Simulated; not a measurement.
Base system: Mg2Si (space group Fm-3m, No. 225; a = 6.338 Å). Axes: x, y, z lie along the cube axes.

Perturbation: biaxial strain −2.56 %, plane normal [111], relaxed out of plane (Cartesian); in-plane vectors clamped, the third vector and the atoms free.

Levels (PAW): r2SCAN (500 eV, without spin-orbit coupling); HSE06 (420 eV, no spin-orbit coupling).

The geometry is relaxed with r2SCAN.

| Quantity | Value |
|---|---|
| r2SCAN band gap | 0.27 eV |

Q: Predict the band gap from HSE06.

A: The band gap rises by 0.120 eV (0.27 eV → 0.38 eV).

Single points use the geometry relaxed with r2SCAN. HSE06 was sampled on its mesh, a few special points and the semilocal edge points, so its gap is an upper bound. Whether these cells are dynamically stable was not tested. A zero or small gap of Mg2Si under biaxial strain −2.56 %, plane normal [111], relaxed out of plane can be the functional's error rather than a property of the material.
